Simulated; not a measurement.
A computed series for Zn: pressure series

The reference is Zn in the hcp (Mg type) structure (space group P6_3/mmc, No. 194; a = 2.636 Å, c = 4.657 Å).

Cell and atoms are relaxed at each pressure.

Method: PBEsol (PAW, spin-orbit coupling left out).

```
P (GPa)  V (Å³/atom)
-------  -----------
-2.00         14.373
-0.99         14.177
0.30          13.964
0.71          13.903
1.50          13.786
3.00          13.583
5.00          13.338
7.50          13.066
10.00         12.825
```

A third-order Birch–Murnaghan fit to these points gives V₀ = 14.01 Å³/atom, B₀ = 87 GPa and B₀′ = 5.9. At pressure 10 GPa the volume is 91.5 % of V₀.

Load acts through the strain it causes; cell and atoms are relaxed under it. Stability against distortions was not tested. Competing high-pressure phases were not computed.
